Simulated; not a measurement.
The parent structure is FeSi (space group P2_13, No. 198; a = 4.4480 Å; non-magnetic).

Structures relaxed with Kohn–Sham DFT with the PBE functional, run with PAW and 420 eV plane waves, no spin-orbit coupling.

Base:

Simulated powder pattern, Cu Kα, λ = 1.54184 Å (kinematic, ideal powder, no thermal factors, no anomalous dispersion; the 8 strongest lines at most, above 2 %, up to 2θ = 90°):

```
2θ (°)  I/Imax (%)    hkl
------  ----------  -----
28.38           20  (110)
34.94           15  (111)
45.60          100  (210)
50.24           50  (211)
70.18           11  (311)
77.35          6.3  (302)
80.86           27  (312)
87.78          7.7  (400)
```

Perturbation: cell and atoms relaxed at a pressure of 10 GPa.

Q: Where do the lines fall after the change?

A: 
Simulated powder pattern, Cu Kα, λ = 1.54184 Å (kinematic, ideal powder, no thermal factors, no anomalous dispersion; the 8 strongest lines at most, above 2 %, up to 2θ = 90°):

```json
[
 {"2θ (°)": "28.78", "I/Imax (%)": "20", "hkl": "(110)"},
 {"2θ (°)": "35.44", "I/Imax (%)": "15", "hkl": "(111)"},
 {"2θ (°)": "41.15", "I/Imax (%)": "6.5", "hkl": "(200)"},
 {"2θ (°)": "46.28", "I/Imax (%)": "100", "hkl": "(210)"},
 {"2θ (°)": "50.99", "I/Imax (%)": "49", "hkl": "(211)"},
 {"2θ (°)": "71.30", "I/Imax (%)": "11", "hkl": "(311)"},
 {"2θ (°)": "82.22", "I/Imax (%)": "27", "hkl": "(312)"},
 {"2θ (°)": "89.33", "I/Imax (%)": "7.7", "hkl": "(400)"}
]
```

The indices refer to the base's conventional cell; one index is shown for lines that coincide.

Load acts through the strain it causes; cell and atoms are relaxed under it. No phonon test of stability was made. No other phases were tried under pressure. Starting moments died away, wholly or in part, for the base; another magnetic solution may exist. All final runs are without spin polarisation.
